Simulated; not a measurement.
Start from Cs$_{2}$NaBiF$_{6}$ (space group Fm-3m, No. 225; a = 9.352 Å).

Calculations: PBE, PAW, 420 eV (spin-orbit coupling left out).

For the base:

```
Quantity              Result
-------------------  -------
Lattice parameter a  9.352 Å
```

The change: a negative pressure, −1 GPa.

Task: What does the calculation give for the lattice parameter a and mean gap deformation potential ΔEg/Δln V after the change?

Result: The lattice parameter a goes up by 0.121 Å to 9.473 Å; the mean gap deformation potential ΔEg/Δln V comes out as -0.9 eV.

With Bi present, leaving out spin-orbit coupling can change the band edges. Load acts through the strain it causes; cell and atoms are relaxed under it. Whether these cells are dynamically stable was not tested.
